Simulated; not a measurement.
# Pressure series in WSe2

The reference is WSe2 in the 2H-MoS2 type structure (space group P6_3/mmc, No. 194; a = 3.279 Å, c = 12.786 Å; layered, stacked along the Cartesian z axis).

Cell and atoms are relaxed at each pressure.

Method: PBE-D3(BJ), spin-orbit coupling left out.

Notes on the quantities. enthalpy: H = E + PV relative to the base's energy.

```tsv
variant	lattice parameter a	enthalpy
base	3.279 Å	–
pressure −2 GPa	3.304 Å	-0.25 eV/atom
pressure −1 GPa	3.291 Å	-0.13 eV/atom
pressure 0.3 GPa	3.276 Å	+0.04 eV/atom
pressure 0.7 GPa	3.271 Å	+0.09 eV/atom
pressure 1.5 GPa	3.263 Å	+0.18 eV/atom
pressure 3 GPa	3.248 Å	+0.36 eV/atom
pressure 5 GPa	3.229 Å	+0.60 eV/atom
pressure 7.5 GPa	3.208 Å	+0.88 eV/atom
pressure 10 GPa	3.188 Å	+1.16 eV/atom
```

Load acts through the strain it causes; cell and atoms are relaxed under it. Stability against distortions was not tested. Competing high-pressure phases were not computed.
